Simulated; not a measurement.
**Cs2AgBiBr6: energy against strain**

Cs2AgBiBr6 (Fm-3m, 37.815 Å³/atom and stress up to 0.01 GPa in the relaxed cell, cube axes along x, y and z) under a strain ε along a cube axis (axis z), the other axes held. PBE in a plane-wave DFT program (PAW, default set), 420 eV, 5×5×5 Γ-centred mesh, Fermi-Dirac smearing 0.05 eV; ions are relaxed, or left where forces stay under 0.02 eV/Å, within the symmetry of each cell. Against the start cell, which lies near the measured one, the relaxed cell differs by 6.7 % in volume; the values below rest on it.

Here s stands for strain and y for E less E0.

| strain (%) | E less E0 (meV/atom) |
|---|---|
| -3.00 | ? |
| -1.50 | 0.88 |
| -0.75 | 0.20 |
| 0.00 | 0.00 |
| 0.75 | 0.22 |
| 1.50 | 0.79 |

Problem. Fit y against s with a parabola, and predict the withheld value at s = -3.00.

Solution. Least squares gives y = 0.001 - 0.0213·s + 0.3708·s². Residuals (row less fit): 0.013, -0.026, -0.001, 0.026, -0.013; standard error 0.029 (degrees of freedom: 2). Twice the quadratic coefficient over the volume, 2 × 0.3708 meV × 10⁴ × 0.1602 / 37.815 Å³, is the elastic constant C11 = 31 ± 1 GPa (± standard error of the fit, which holds the terms cut off). At the withheld row, y = 0.001 - 0.0213 × (-3.00) + 0.3708 × (-3.00)² = 3.402 meV/atom. The calculation gives 3.93 meV/atom, 0.528 meV/atom above the prediction (13.4 % of the range of y in the table). The row lies outside the fitted rows, so this is an extrapolation. From the scatter of the fitted rows alone, a prediction at this place has a standard error of 0.119 meV/atom, so the miss is 4.4 times that.

A polynomial of degree 3 through the 8 other runs of the series gives 3.90 there, so most of the miss is curvature that the fit leaves out. The primitive cell can neither tilt nor turn polar against its symmetry, as such crystals can under strain. The start is a measured cell from the literature; how it stands against other phases or cation orders wasn't checked. Spin-orbit coupling is left out, which can shift these values for the heavy elements here. Rows are the converged runs of the series near zero and its far end; series whose fitted rows scatter by over a few per cent of the range, as at a crossing or softening among them, aren't shown in this form, nor equations of state whose B0' disagrees with the runs' pressures. Most that stay on the fit to the last digits aren't either.
